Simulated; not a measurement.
CaSe, response to strain

Consider CaSe in the rock salt structure (space group Fm-3m, No. 225; a = 5.958 Å). Axes: x, y, z lie along the cube axes.

Strains are applied to the cell and any free atomic positions relax.

Level of theory: PBE, no SOC.

Candidates:
(a) uniaxial strain ε_zz = −2.00 %
(b) uniaxial strain ε_zz = +1.50 %
(c) uniaxial strain ε_zz = −1.00 %

Base values:

The band gap is 2.08 eV.

**Question.** Order them by band gap, lowest first.

**Answer.** (a) uniaxial strain ε_zz = −2.00 % (2.02 eV), (c) uniaxial strain ε_zz = −1.00 % (2.05 eV), (b) uniaxial strain ε_zz = +1.50 % (2.11 eV)

Gaps are read on the SCF mesh and a high-symmetry path. Stability against distortions was not tested.
